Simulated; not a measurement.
# What uniaxial stress, 3 GPa compression along x does to HfN

Start from HfN in the rock salt structure (space group Fm-3m, No. 225; a = 4.548 Å). Axes: x, y, z lie along the cube axes.

One thing is altered: uniaxial stress, 3 GPa compression along x, with the cell and atoms free to relax against it.

Computed with DFT with PBE, PAW potentials and a 420 eV plane-wave cutoff, no spin-orbit coupling. Settings: 18×18×18 k-points, 0.05 eV Fermi–Dirac smearing.

```csv
quantity,base,changed,shift
volume per atom,11.76 Å³,11.72 Å³,-0.04 Å³
space group,Fm-3m (No. 225),I4/mmm (No. 139),–
shortest interatomic distance,2.274 Å,2.261 Å,-0.013 Å
energy relative to the base (free energy F),0 meV/atom,+0.6 meV/atom,+0.6 meV/atom
band gap,zero,zero,–
"strain response (xx, yy, zz) (rough)",–,"(−0.56, +0.10, +0.10) %",–
```

Final structure:

```
CELL_PARAMETERS angstrom
      0.00000     2.27615     2.27615
      2.26124     0.00000     2.27615
      2.26124     2.27615     0.00000
ATOMIC_POSITIONS crystal
  N  0.00000 0.00000 0.00000
  Hf 0.50000 0.50000 0.50000
```

Without a gap, meshes like the base's 18×18×18 leave anisotropic stresses uncertain by several tenths of a GPa, and small strain energies with them. Stability under load was not tested beyond the relaxation. All final runs are without spin polarisation. An odd electron count without spin: HfN.
